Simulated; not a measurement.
Effect of uniaxial strain ε_xx = +2.00 % on WC

Start from WC (space group P-6m2, No. 187; a = 2.922 Å, c = 2.846 Å; relaxed with 0.1 eV smearing). Axes: x lies along a and z along c of the hexagonal cell.

Now apply this change: the cell is stretched by 2.00 % along x with no lateral relaxation; the atoms relax in the strained cell.

Calculations: DFT with PBE, PAW potentials and a 420 eV plane-wave cutoff, no spin-orbit coupling. k-mesh 23×23×20 (Γ-centred); smearing 0.1 eV (Fermi–Dirac).

The space group changes from P-6m2 (No. 187) to Amm2 (No. 38) and the shortest interatomic distance rises by 0.005 Å (2.207 Å → 2.212 Å). The energy increases by 8.8 meV/atom and the pressure (mean of the normal stresses, compression positive) goes from zero to -6.9 GPa. The band gap remains zero and the stress (xx, yy, zz, yz, xz, xy; compression positive) comes out as (-13.0, -4.3, -3.2, 0.0, 0.0, 0.0) GPa.

Stability against distortions was not tested. The final runs are not spin-polarised.
